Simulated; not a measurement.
Starting structure for Cu on the 1x1 (101) (indexed on the two-atom tetragonal cell) surface of TiAl (cut with top plane Al + Ti), one in a 2x1 cell, started at the site 'hollow Al-Ti-Ti over Al at depth 2.4 Å'.

```
CELL_PARAMETERS angstrom
      5.65099     0.00000     0.00000
      0.00000     4.95231     0.00000
      0.00000     0.00000    26.00000
ATOMIC_POSITIONS crystal
  Al 0.00000 0.66085 0.36361
  Al 0.50000 0.66085 0.36361
  Ti 0.25000 0.16285 0.36891
  Ti 0.75000 0.16285 0.36891
  Al 0.00000 0.34787 0.45491
  Al 0.50000 0.34787 0.45491
  Ti 0.25000 0.84801 0.45596
  Ti 0.75000 0.84801 0.45596
  Al 0.00000 0.02454 0.54509
  Al 0.50000 0.02454 0.54509
  Ti 0.25000 0.52440 0.54404
  Ti 0.75000 0.52440 0.54404
  Al 0.00000 0.71156 0.63639
  Al 0.50000 0.71156 0.63639
  Ti 0.25000 0.20957 0.63109
  Ti 0.75000 0.20957 0.63109
  Cu 0.00000 0.04227 0.72793
```

The numbers are results of PBE (plane waves to 420 eV, PAW), not measurements.

Set-up: 17 atoms, 7.1 Å thick at the start under the adsorbate (thin: gaps and levels are the slab's own); mesh 5x6x1; 0.1 eV smearing; dipole correction on; 8 atoms held, the rest relaxed; symmetry of the start imposed; no spin, no spin-orbit, no U, no dispersion correction. Held atoms (counted from 1): 1, 2, 3, 4, 5, 6, 7, 8.

### Question
Which atoms move most when this structure relaxes, how far, and what energy is gained?

### Answer
the energy falls by 0.69 eV. At the end it is bonded to Al + 2 Ti. In PBE this state lies 0.05 eV over the lowest of the starts that converged ('hollow Al-Ti-Ti over Al at depth 4.7 Å'). Moves over a fifth of the largest (Å, atoms counted from 1):

```json
[
 {"atom": "Cu17", "Δx": "0.00", "Δy": "0.22", "Δz": "-0.60"},
 {"atom": "Al13", "Δx": "0.00", "Δy": "-0.13", "Δz": "0.14"}
]
```

Path of the relaxation:

```json
[
 {"step": "1", "E − E_final (eV)": "0.693", "largest force component (eV/Å)": "1.685"},
 {"step": "2", "E − E_final (eV)": "0.336", "largest force component (eV/Å)": "1.407"},
 {"step": "3", "E − E_final (eV)": "0.101", "largest force component (eV/Å)": "0.676"},
 {"step": "4", "E − E_final (eV)": "0.016", "largest force component (eV/Å)": "0.111"},
 {"step": "5", "E − E_final (eV)": "0.006", "largest force component (eV/Å)": "0.062"},
 {"step": "6", "E − E_final (eV)": "0.000", "largest force component (eV/Å)": "0.018"}
]
```
